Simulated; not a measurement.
Bi2SO2: element substitutions

Consider Bi2SO2 (space group Pnnm, No. 58; a cell from a computed database, its experimental status unchecked).

```
Bi2SO2
1.0
    3.82319     0.00000     0.00000
    0.00000    11.90699     0.00000
    0.00000     0.00000     3.81922
Bi S O
4 2 4
Cartesian
  1.80677  10.21261   1.90961
  2.01643   1.69438   1.90961
  3.71836   7.64787   0.00000
  0.10483   4.25912   0.00000
  0.00000   0.00000   0.00000
  1.91160   5.95350   1.90961
  1.83501   8.92912   0.00000
  1.98818   2.97787   0.00000
  3.74661   8.93137   1.90961
  0.07659   2.97562   1.90961
```

Each row replaces one element on all its sites; cell and atoms are relaxed.

Level of theory: PBEsol, PAW, cutoff 420 eV, spin-orbit coupling left out.

```json
[
 {"case": "base", "band gap": "0.77 eV", "space group": "Pnnm (No. 58)", "shortest interatomic distance": "2.278 Å"},
 {"case": "O → Se", "band gap": "[?]", "space group": "[?]", "shortest interatomic distance": "[?]"},
 {"case": "O → C", "band gap": "zero", "space group": "I4/mmm (No. 139)", "shortest interatomic distance": "2.420 Å"},
 {"case": "S → Te", "band gap": "zero", "space group": "I4/mmm (No. 139)", "shortest interatomic distance": "2.335 Å"}
]
```

Q: What belongs in the blanks?

A: 
- O → Se, band gap: 0.40 eV
- O → Se, space group: Immm (No. 71)
- O → Se, shortest interatomic distance: 2.815 Å

Spin-orbit coupling, missing from the scalar runs, can matter with Bi and Te. No phonon test of stability was made. As relaxed here, Bi2Se2S and Bi2C2S are hypothetical phases, not in the database extracts checked. Bi2TeO2 in I4/mmm is a known compound. All final runs are without spin polarisation. A zero or small gap of Bi2TeO2 can be the functional's error rather than a property of the material.
